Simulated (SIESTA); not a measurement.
**How a calculation on a sheet of TiSe2 (3 atoms in the cell) responds to its settings**

```yaml
crystal:
  lattice:
    - [3.61602, 0.00000, 0.00000]
    - [-1.80801, 3.13156, 0.00000]
    - [0.00000, 0.00000, 16.94002]
  atoms:
    - { symbol: Ti, position: [0.00000, 0.00000, 0.50000] }
    - { symbol: Se, position: [0.33333, 0.66667, 0.58678] }
    - { symbol: Se, position: [0.66667, 0.33333, 0.41322] }
```

Base run A: GGA PBE, numerical atomic orbitals TZP, PseudoDojo PBE standard norm-conserving potentials (rewritten from UPF to PSML) (SIESTA), self-consistent single point.

Its settings: XC.functional = GGA; XC.authors = PBE; potentials = PseudoDojo PBE standard; PAO.BasisSize = TZP; PAO.EnergyShift = 0.005 Ry; MeshCutoff = 300 Ry; kgrid.MonkhorstPack = 7 7 1; OccupationFunction = FD; ElectronicTemperature = 0.05 eV; MaxSCFIterations = 150; SCF.Mixer.Method = Pulay; SCF.Mixer.Weight = 0.2; SCF.Mixer.History = 6; SCF.DM.Tolerance = 1.0E-04.

The starting cell was generated: these elements placed on a structure prototype, without a prior relaxation; it need not be a known phase or ordering of this composition. Spin polarisation is off, so a magnetic state, if there is one, cannot be reached. Values carry the incompleteness of an atom-centred basis.

Absolute energies have different zeros for different potentials, functionals, Hubbard and dispersion terms and are not compared across them.

Runs:
- B: XC.functional: GGA → LDA; XC.authors: PBE → PW92; pseudopotentials: PseudoDojo PBE standard → PseudoDojo LDA standard [LDA PW92]
- C: XC.authors: PBE → PBEsol; pseudopotentials: PseudoDojo PBE standard → PseudoDojo PBEsol standard [GGA PBEsol]
- D: XC.authors: PBE → RPBE [GGA RPBE]
- E: XC.authors: PBE → revPBE [GGA revPBE]
- F: XC.authors: PBE → BLYP [GGA BLYP]
- G: XC.authors: PBE → WC [GGA WC]
- H: XC.functional: GGA → VDW; XC.authors: PBE → LMKLL [VDW LMKLL]
- I: XC.functional: GGA → VDW; XC.authors: PBE → BH [VDW BH]

Task: What does run I change against A?

Result: The largest force goes from 0.631 to 0.444 eV/Å.

Task: What does run H change against A?

Result: The largest force goes from 0.631 to 1.100 eV/Å.

```json
[
 {"run": "A", "largest force (eV/Å)": "0.631"},
 {"run": "B", "largest force (eV/Å)": "0.059"},
 {"run": "C", "largest force (eV/Å)": "0.324"},
 {"run": "D", "largest force (eV/Å)": "0.868"},
 {"run": "E", "largest force (eV/Å)": "0.811"},
 {"run": "F", "largest force (eV/Å)": "0.834"},
 {"run": "G", "largest force (eV/Å)": "0.312"},
 {"run": "H", "largest force (eV/Å)": "1.100"},
 {"run": "I", "largest force (eV/Å)": "0.444"}
]
```
